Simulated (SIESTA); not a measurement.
SIESTA run on Sn (white tin, β-Sn, lowered to Imma by a moved atom, 2 atoms in the cell): self-consistent single point.

Method of the run: SIESTA 5.4.2 with GGA PBE, numerical atomic orbitals DZP, PseudoDojo PBE standard norm-conserving potentials (rewritten from UPF to PSML).

```
CELL_PARAMETERS angstrom
     -2.92374     2.92374     1.59477
      2.92374    -2.92374     1.59477
      2.92374     2.92374    -1.59477
ATOMIC_POSITIONS crystal
  Sn 0.26568 0.76568 0.50000
  Sn 0.00000 0.00000 0.00000
```

Reference input (self-consistent single point, DFT, GGA PBE, numerical atomic orbitals DZP, PseudoDojo PBE standard norm-conserving potentials (rewritten from UPF to PSML)): XC.functional = GGA; XC.authors = PBE; potentials = PseudoDojo PBE standard; PAO.BasisSize = DZP; PAO.EnergyShift = 0.01 Ry; MeshCutoff = 400 Ry; kgrid.MonkhorstPack = 6 6 6; OccupationFunction = MP; OccupationMPOrder = 0; ElectronicTemperature = 1160.45 K; MaxSCFIterations = 150; SCF.Mixer.Method = Pulay. This run's input differs from it in these lines:

```diff
@@ -27,5 +27,5 @@
 %block kgrid.MonkhorstPack
-    6   0   0  0.0
-    0   6   0  0.0
-    0   0   6  0.0
+    7   0   0  0.0
+    0   7   0  0.0
+    0   0   7  0.0
 %endblock kgrid.MonkhorstPack
@@ -33,3 +33,3 @@
 OccupationMPOrder            0
-ElectronicTemperature        1160.45 K
+ElectronicTemperature        232.09 K
```

Output, abridged:

```
        iscf     Eharris(eV)        E_KS(eV)     FreeEng(eV)     dDmax    Ef(eV) dHmax(eV)
   scf:    1    -4288.454683    -4288.454423    -4288.454625  0.853889 -3.318690  2.858422
   scf:    2    -4288.578746    -4288.517249    -4288.517489  0.017755 -3.357126  2.460861
   scf:    3    -4288.819910    -4288.691344    -4288.691935  0.099749 -3.590413  0.037581
   scf:    4    -4288.691400    -4288.691382    -4288.691966  0.002169 -3.595310  0.022131
   scf:    5    -4288.691431    -4288.691407    -4288.691989  0.001478 -3.593592  0.003571
   scf:    6    -4288.691407    -4288.691407    -4288.691989  0.000300 -3.593116  0.002155
   scf:    7    -4288.691408    -4288.691408    -4288.691989  0.000090 -3.593333  0.000090
SCF Convergence by DM+H criterion
max |DM_out - DM_in|         :     0.0000898482
max |H_out - H_in|      (eV) :     0.0000904492
SCF cycle converged after 7 iterations

Using DM_out to compute the final energy and forces

siesta: E_KS(eV) =            -4288.6914

siesta: E_KS - E_eggbox =     -4288.6914

siesta: Atomic forces (eV/Ang):
     1    0.000062    0.000125    0.009357
     2   -0.000083    0.000087   -0.009450
   Tot   -0.000021    0.000212   -0.000093
   Max    0.009450
   Res    0.005430    sqrt( Sum f_i^2 / 3N )
   Max    0.009450    constrained

Stress tensor Voigt[x,y,z,yz,xz,xy] (kbar):      -22.58      -34.55      -20.61        0.01        0.01        0.22
(Free)E + p*V (eV/cell)    -4287.8099
Target enthalpy (eV/cell)    -4288.6920

siesta: Program's energy decomposition (eV):
siesta: FreeEng =     -4288.691989

   [... lines left out ...]
siesta: Cell volume =         54.530193 Ang**3
siesta:          25.91680193         25.83669098  kBar
   [... lines left out ...]

              0.091   0.189
   2 14.000   1.319   0.190   0.466   0.411   0.462   0.184   0.180   0.175
              2.014   2.007   2.002   2.007   2.002   0.045   0.084   0.171

              0.091   0.189

mulliken: Qtot =       28.000

Mulliken Atomic Populations:
Atom #   charge [q] valence [e]  Species
     1    -0.000012   14.000012  Sn
     2     0.000012   13.999988  Sn
 Total     0.000000
```

The run converged in 7 iterations. Against the reference run the free energy goes down by 20.1 meV/atom, the pressure goes from 2.71 to 2.59 GPa and the largest force goes from 0.034 to 0.009 eV/Å in size, while the force on the first atom along z turns from negative to positive. Mesh and smearing were changed together, and for this metal neither setting is shown to be converged, so the small force isn't a sign that the atoms are near equilibrium.

The starting cell has typed, rounded lattice constants, without a prior relaxation at this level. Its lattice was rescaled by up to half a per cent. One atom was moved a little off its site on purpose. Values carry the incompleteness of an atom-centred basis.

Cost on one core of a shared machine: roughly 40 s.
